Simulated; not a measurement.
# Thickness series in ZrOs

The reference is ZrOs in the CsCl type structure (space group Pm-3m, No. 221; a = 3.247 Å). Axes: x, y, z lie along the cube axes.

Free-standing slabs (2 atom(s) a layer) normal to [110] with 15 Å of vacuum; in-plane cell held at bulk.

Level of theory: PBEsol (PAW, scalar-relativistic without spin-orbit coupling).

Notes on the quantities. excess energy per area of both faces: slab less bulk energy over the cell's area: twice a surface energy; uncertain by up to 0.2 J/m²; layer's space group: with vacuum.

| case | excess energy per area of both faces | thickness between the outermost nuclei | layer's space group |
|---|---|---|---|
| 1 layer | – | – | Pmmm (No. 47) |
| 2 layers | 4.65 J/m² | 2.32 Å | Pmma (No. 51) |
| 3 layers | 5.3 J/m² | 4.65 Å | Pmmm (No. 47) |
| 4 layers | 5.2 J/m² | 6.95 Å | Pmma (No. 51) |
| 5 layers | 5.2 J/m² | 9.29 Å | Pmmm (No. 47) |
| 6 layers | 5.2 J/m² | 11.59 Å | Pmma (No. 51) |
| 7 layers | 5.2 J/m² | 13.88 Å | Pmmm (No. 47) |

Slab and bulk use different k-meshes, which limits the precision of the excess energy. No phonon test of stability was made. All final runs are without spin polarisation.
